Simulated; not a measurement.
Abridged output:

```
Relaxation: its limit of steps is 50 (relax.max_steps)
Pseudopotential: Pt, paw, valence charge 18
Crystal: 1 atoms, lattice volume = 15.665 Å³
Basis set: ecut = 420 eV, 331 PW (Γ), exchange–correlation on 40×40×40 points (8 copies of the dense FFT grid, shifted against one another)
Bands: 13, of which v1, the nominal top of the filled ones, is band 9 counted from 1 (8 counted from 0)
Symmetry: 16 space group operations
k-points: 1639 of 21952
Functional: x = pbe(κ = 0.804, μ = 0.2195149727645171), c = pbe(β = 0.06672455060314922)
SCF iter   1: F=—  HF=-12525.079122 eV  |F-HF|=—  |Δ(HF+E_count)|=         —  Δρ=8.46e-2  dr2=1.09e0  ethr=3.10e-3  ⟨swp⟩=5.0  Hψ=108413  notcnv=0
SCF iter   2: F=—  HF=-12524.794981 eV  |F-HF|=—  |Δ(HF+E_count)|=   2.84e-1  Δρ=3.90e-2  dr2=2.18e-1  ethr=3.10e-3  ⟨swp⟩=2.0  Hψ=40332  notcnv=0
SCF 1 converged in 6 iterations: F = -12524.738323 eV  dr2 = 6.18e-8
relax step   1: F+E_penalty+E_count = -12524.73832328 eV  Δ(F+E_penalty+E_count) = +0.000e0 eV  max|allowed force component| = 0.000e0 eV/Å  Δτ_max = 0.0000 Å  P = -0.003 GPa  Ω = 15.665 Å³  (6 SCF iters, dr2 threshold 1.00e-7 eV, accepted)
[... steps on the carried basis left out ...]
relax step   6: F+E_penalty+E_count = -12524.73423326 eV  Δ(F+E_penalty+E_count) = +4.157e-5 eV  max|allowed force component| = 0.000e0 eV/Å  Δτ_max = 0.0000 Å  P = +1.000 GPa  Ω = 15.610 Å³  stress off target by 4.65e-3 GPa  SCF on the basis re-selected at this cell (its energy is not comparable with the rows above)  (6 SCF iters)
SCF converged after 6 iterations
Free energy (F): -12524.734233 eV
Internal energy: -12524.677515 eV  (E = F + TS)
E sigma→0 (E₀):  -12524.705874 eV
Entropy (-TS):   -0.056718 eV (-56.718 meV/atom)
Fermi energy:    22.351016 eV
--- Forces (eV/Å), atoms counted from 1 ---
  atom   1  Pt    -0.00000000     0.00000000    -0.00000000
--- Stress (GPa, compression-positive) ---
       -0.002603       0.000000       0.000000
        0.000000      -0.002603       0.000000
        0.000000       0.000000       3.004649
  P = ⅓ Tr σ = 0.9998 GPa (9.998 kbar)
--- Relaxed structure (5 steps of the walk, 5 accepted, 1 SCFs on fresh bases) ---
  cell:  # Å, volume = 15.6101 Å³
    - [0.0, 2.0089910514518152, 1.9338422127600243]
    - [2.0089910514518152, 0.0, 1.9338422127600243]
    - [2.0089910514518152, 2.0089910514518152, 0.0]
  atoms:
    - { symbol: Pt, position: [0.0, 0.0, 0.0] }
```

Q: What was computed, and what are the main results?

A: Pt, 1 atom in the cell, with DFT with PBE, PAW potentials and a 420 eV plane-wave cutoff, no SOC, earlier PAW set, from a series relaxed to a target (uniaxial stress, 3 GPa compression along z). The last SCF converged to F = -12524.734233 eV, or -12524.7342 eV per atom. The total energy compares only with runs of the same code, potentials and settings.

Load acts through the strain it causes; cell and atoms are relaxed under it. Beyond what the load breaks, stability against distortions was not tested. The final runs are not spin-polarised. The cell was made from Pt in the fcc (Cu type) structure (space group Fm-3m, No. 225) by this change: uniaxial stress, 3 GPa compression along z.

Keys are those of the program.
